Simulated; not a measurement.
# PbS, element substitutions

The reference is PbS in the rock salt structure (space group Fm-3m, No. 225; a = 5.903 Å).

Each row replaces one element on all its sites; cell and atoms are relaxed.

Levels (PAW): PBEsol (420 eV, no spin-orbit coupling); r2SCAN (500 eV, scalar-relativistic without spin-orbit coupling).

Band gaps by level, all at the geometries relaxed with PBEsol:

```csv
case,PBEsol,r2SCAN
base,0.19 eV,0.55 eV
S → Te,0.65 eV,1.00 eV
S → Si,zero,zero
```

Single points use the geometry relaxed with PBEsol. Spin-orbit coupling, left out here, narrows the gaps of PbS and PbTe by amounts comparable to the gaps themselves, and more in PbTe, so the wider gap of PbTe in these rows should not be read as the real order. Stability against distortions was not tested. As relaxed here, PbSi is a hypothetical phase, not in the database extracts checked. The final runs are not spin-polarised. The small gap of PbS can change with the level of theory.
